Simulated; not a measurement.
We look at the formation energy of Ba4C23 (Pm-3n) from the elements. Reaction: 4 Ba (bcc) + 23 C (graphite) → Ba4C23 (Pm-3n). The sign is products less reactants. The value is per atom of the solid.

Ba4C23 (Pm-3n), 54 atoms in the cell; this is a structure built by hand that this text hasn't matched to a measured one, k-point mesh 5×5×5 on the run's own vectors.
```
Ba4C23
1.0
    7.65729     0.00000     0.00000
    0.00000     7.65729     0.00000
    0.00000     0.00000     7.65729
C Ba
46 8
Direct
  0.25000   0.00000   0.50000
  0.75000   0.00000   0.50000
  0.50000   0.25000   0.00000
  0.50000   0.75000   0.00000
  0.00000   0.50000   0.25000
  0.00000   0.50000   0.75000
  0.19078   0.19078   0.19078
  0.80922   0.80922   0.19078
  0.80922   0.19078   0.80922
  0.19078   0.80922   0.80922
  0.69078   0.69078   0.30922
  0.30922   0.30922   0.30922
  0.69078   0.30922   0.69078
  0.30922   0.69078   0.69078
  0.80922   0.80922   0.80922
  0.19078   0.19078   0.80922
  0.19078   0.80922   0.19078
  0.80922   0.19078   0.19078
  0.30922   0.30922   0.69078
  0.69078   0.69078   0.69078
  0.30922   0.69078   0.30922
  0.69078   0.30922   0.30922
  0.00000   0.29996   0.16949
  0.00000   0.70004   0.16949
  0.00000   0.29996   0.83051
  0.00000   0.70004   0.83051
  0.16949   0.00000   0.29996
  0.16949   0.00000   0.70004
  0.83051   0.00000   0.29996
  0.83051   0.00000   0.70004
  0.29996   0.16949   0.00000
  0.70004   0.16949   0.00000
  0.29996   0.83051   0.00000
  0.70004   0.83051   0.00000
  0.79996   0.50000   0.33051
  0.20004   0.50000   0.33051
  0.79996   0.50000   0.66949
  0.20004   0.50000   0.66949
  0.50000   0.66949   0.20004
  0.50000   0.66949   0.79996
  0.50000   0.33051   0.20004
  0.50000   0.33051   0.79996
  0.66949   0.79996   0.50000
  0.66949   0.20004   0.50000
  0.33051   0.79996   0.50000
  0.33051   0.20004   0.50000
  0.00000   0.00000   0.00000
  0.50000   0.50000   0.50000
  0.25000   0.50000   0.00000
  0.75000   0.50000   0.00000
  0.00000   0.25000   0.50000
  0.00000   0.75000   0.50000
  0.50000   0.00000   0.25000
  0.50000   0.00000   0.75000
```

Ba (bcc, Im-3m), 1 atom in the cell, k-point mesh 18×18×18 on the run's own vectors. Conventional cell: a = b = c = 4.9217 Å, α = β = γ = 90.00°.

C (graphite, P6₃/mmc), 4 atoms in the cell, k-point mesh 18×18×6 on the run's own vectors. Conventional cell: a = 2.465 Å, b = 2.465 Å, c = 6.742 Å, α = 90.00°, β = 90.00°, γ = 120.00°.

Plane-wave PAW calculations with the program, its default PAW set, cutoff 420 eV, 500 eV for r2SCAN. The structures are at rest with PBE+D3(BJ); other levels are single points on them. Neutral cells; Fermi-Dirac smearing of at most 0.10 eV in the solids, energies taken to zero width. The lattices are those relaxed with PBE+D3(BJ), so at other levels the solids can be strained, which adds to the spread. Larger cells are relaxed from a start prepared with the learned potential CHGNet, on a coarser mesh till forces fall under 0.03 eV/Å, which some starts already meet. A dispersion term (D3(BJ), or D4 for r2SCAN) was computed beside these levels and is taken off wherever the name lacks it. Static lattices, no vibrational contributions. Cells are local rest points, mostly with their start's symmetry. Spin-orbit coupling is left out.

**Question.** Predict the value from PBE+D3(BJ).

**Answer.** 1.20 eV/atom, for 4 Ba (bcc) + 23 C (graphite) → Ba4C23 (Pm-3n).

**Question.** How does the value move with the functional?

**Answer.** 
| Functional | value (eV/atom) | less PBE+D3(BJ) |
|---|---|---|
| PBE | 1.29 | 0.09 |
| r2SCAN+D4 | 1.29 | 0.09 |

The levels shown span 0.09 eV/atom, from PBE+D3(BJ) (1.20) to PBE (1.29).
